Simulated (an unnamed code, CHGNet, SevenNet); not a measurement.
## Tetragonal perovskite PbTiO3, elastic constant C66

Reference value: 104 GPa (measured, room temperature, not corrected to a static lattice; as tabulated in arXiv:0803.1729).

### Question
What do CHGNet 0.3.0, SevenNet-0, SevenNet-l3i5, LDA, PBE, PBEsol, r²SCAN, HSE06 give, and how far is each from the reference?

### Answer

| level (code) | value (GPa) | cell (Å³/atom) | difference (%) |
|---|---|---|---|
| CHGNet 0.3.0 (CHGNet) | 59.0 | 14.49 | -43 |
| SevenNet-0 (SevenNet) | 79.3 | 14.26 | -24 |
| SevenNet-l3i5 (SevenNet) | 78.0 | 14.14 | -25 |
| LDA (unnamed code) | 105 | 12.05 | +1.0 |
| PBE (unnamed code) | 86.7 | 14.10 | -16.6 |
| PBEsol (unnamed code) | 99.4 | 12.71 | -4.4 |
| r²SCAN (unnamed code) | 103 | 13.25 | -1.0 |
| HSE06 (unnamed code) | 101 | 13.59 | -2.9 |

The reference is not for a static lattice or low temperature, so close values are not ranked against it. Off by more than 25 % (a bound picked here): CHGNet 0.3.0 (-43 %).

The reference has no zero-point or thermal correction, while the calculations are for a static lattice, so the differences are not the levels' errors alone.  Density-functional levels without +SOC have no spin–orbit coupling. Each level is taken at its own relaxed cell. Cutoffs differ between the levels. The unnamed code's density-functional and Hartree–Fock values are scalar-relativistic unless marked +SOC, with PAW data made under PBE.

Machine-learned potentials (CHGNet 0.3.0, SevenNet-0, SevenNet-l3i5) are trained on DFT data, which may include these solids.

Differences are worked out from the printed values.

The unnamed code is a first-principles code.
